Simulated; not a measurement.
Results of LDA (PAW) for CsCl-type PdIn.

Run with plane-wave cutoff 520 eV, 20×20×20 k mesh, Fermi–Dirac smearing of the program's default width, scalar-relativistic PAW data made under PBE.

Computed at the level's own relaxed cell.

Hill averages of the elastic tensor: K = 150.5 GPa, G = 35.3 GPa. Volume 16.605 Å³/atom, mean atomic mass 110.619 u.

Question: Work out the density, the sound velocities of a polycrystal and the elastic Debye temperature at this level.

Answer: ρ = 1.66054 × 110.619/16.605 = 11.062 g/cm³. v_l = √[(K + 4G/3)/ρ] = 4.226 km/s and v_t = √(G/ρ) = 1.786 km/s. The mean follows from 3/v_m³ = 1/v_l³ + 2/v_t³: v_m = 2.019 km/s. Θ_D = (ħ/k_B) v_m (6π²/V)^(1/3) = 76.38 K Å s/km × 2.019 × 1.5278 Å⁻¹ = 236 K, counting all atoms of the cell.
